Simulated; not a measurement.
Consider MoSe2 (space group P6_3/mmc, No. 194; layered, stacked along the Cartesian z axis).

```cif
data_Mo2Se4
_chemical_formula_sum 'Mo2 Se4'
_space_group_name_H-M_alt 'P63/mmc'
_space_group_IT_number 194
_space_group_name_Hall '-P 6c 2c'
_cell_length_a 3.30541
_cell_length_b 3.30541
_cell_length_c 13.09573
_cell_angle_alpha 90.000
_cell_angle_beta 90.000
_cell_angle_gamma 120.000
loop_
_atom_site_label
_atom_site_type_symbol
_atom_site_symmetry_multiplicity
_atom_site_Wyckoff_symbol
_atom_site_fract_x
_atom_site_fract_y
_atom_site_fract_z
_atom_site_occupancy
Mo1 Mo 2 c 0.33333 0.66667 0.25000 1
Se1 Se 4 f 0.66667 0.33333 0.12344 1
```

Level of theory: r2SCAN+rVV10, PAW, 500 eV (no spin-orbit coupling).

For the base:

| Property | Value |
|---|---|
| Gap between the host's bands | 0.99 eV |
| Gap character | indirect, Γ → k = (0.188, 0.188, 0) in the run's primitive reciprocal basis |

It is then changed as follows: 0.248 holes added to each cell, a density of 2.0×10^21 cm⁻³, with a uniform compensating background at fixed cell and a 300 K Fermi–Dirac width.

What does the calculation give for the gap between the host's bands after the change?

The gap between the host's bands goes up by 0.019 eV, from 0.99 eV to 1.00 eV.

Predict the new Fermi level from band edge.

The Fermi level relative to the doped band's edge (positive inside the band; to 0.05 eV) comes out as +0.45 eV.

How does this affect the gap character?

The gap character is still indirect, Γ → k = (0.188, 0.188, 0) in the run's primitive reciprocal basis.

Charged cell with a jellium background: band edges are those of the host's band count, energies are not comparable with the neutral cell, and many-body gap narrowing is missing. Stability against distortions was not tested.
